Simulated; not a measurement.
Base system: Mg in the hcp (Mg type) structure (space group P6_3/mmc, No. 194; relaxed with 0.1 eV smearing).

```xyz
2
Lattice="3.1952 0.0000 0.0000 -1.5976 2.7671 0.0000 0.0000 0.0000 5.1966" Properties=species:S:1:pos:R:3 pbc="T T T"
Mg     1.5976     0.9224     3.8974
Mg     0.0000     1.8448     1.2991
```

Cartesian axes are those of the cell as printed.

Method: PBE (plane waves to 420 eV, PAW, without spin-orbit coupling).

For the base:

The band gap comes out as zero and the shortest interatomic distance is 3.187 Å.

One thing is altered: tensor shear ε_xz = +1.43 % (engineering shear γ = 0.0286); the atoms relax in the strained cell.

Question: Predict the new stress, energy relative to the base, band gap and shortest interatomic distance.

Answer: The stress (xx, yy, zz, yz, xz, xy; compression positive) is (0.0, 0.0, 0.0, 0.0, -0.5, 0.0) GPa; the energy increases by 1.0 meV/atom; the band gap remains zero; the shortest interatomic distance decreases by 0.0372 Å (3.187 Å → 3.149 Å).

Stability against distortions was not tested.

The program is a code for electronic structure.
